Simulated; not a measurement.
# Generalised stacking-fault line: ZrN (rock salt), {110} plane, cut in the gap of 1.62 Å between NZr and NZr layers, slip along 1/2<110>

All values below come from PBE (plane waves to 420 eV, PAW).

One fault in a tilted periodic cell of 10 layers (16.246 Å high, held); atoms relax along the normal alone, which with the held height raises the peaks somewhat. Slip vector 3.249 Å long. k-points: Γ-centred 9×12×3 mesh; occupations: Fermi-Dirac, 0.10 eV; spin polarisation not allowed. No spin-orbit coupling.

(fraction of slip, γ (mJ/m²)): (0.000, 0); (0.083, 328); (0.167, 914); (0.250, 1317); (0.333, 1483); (0.417, 1524); (0.500, 1528); (0.583, 1524); (0.667, 1483); (0.750, 1317); (0.833, 913); (0.917, 324)

The highest fault energy on the line is 1530 mJ/m² at 0.50 of the slip, the inner minima (faults that can rest on this line) is none on the points computed and the steepest rise (ideal shear stress of rigid slip, from neighbouring points) is 22 GPa. The pressure of the held cell at the peak is 7.15 GPa.
